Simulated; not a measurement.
Start of a relaxation of zinc blende GaN, (001) cell, strained to SiC (GaN held in this type, which need not be the stable form; held in plane at the lattice of SiC):

```
CELL_PARAMETERS angstrom
      3.09705     0.00000     0.00000
      0.00000     3.09705     0.00000
      0.00000     0.00000     4.66877
ATOMIC_POSITIONS crystal
  Ga 0.00000 0.00000 0.00000
  N  0.50000 0.00000 0.25000
  Ga 0.50000 0.50000 0.50000
  N  0.00000 0.50000 0.75000
```

Method: PBE (plane waves to 420 eV, PAW). Scalar-relativistic, without spin–orbit coupling. Its k-point mesh 10×10×7, Fermi–Dirac width 0.01 eV.

Held fixed: cell quantities a, b, angles; free forces relaxed under 0.01 eV/Å.

What does it relax into, and how much energy is released?

The energy falls by 0.005 eV, and the end has space group I-4m2, which the start had and the run cannot lower.

```
CELL_PARAMETERS angstrom
      3.09705     0.00000     0.00000
      0.00000     3.09705     0.00000
      0.00000     0.00000     4.71558
ATOMIC_POSITIONS crystal
  Ga 0.00000 0.00000 0.00000
  N  0.50000 0.00000 0.25000
  Ga 0.50000 0.50000 0.50000
  N  0.00000 0.50000 0.75000
```
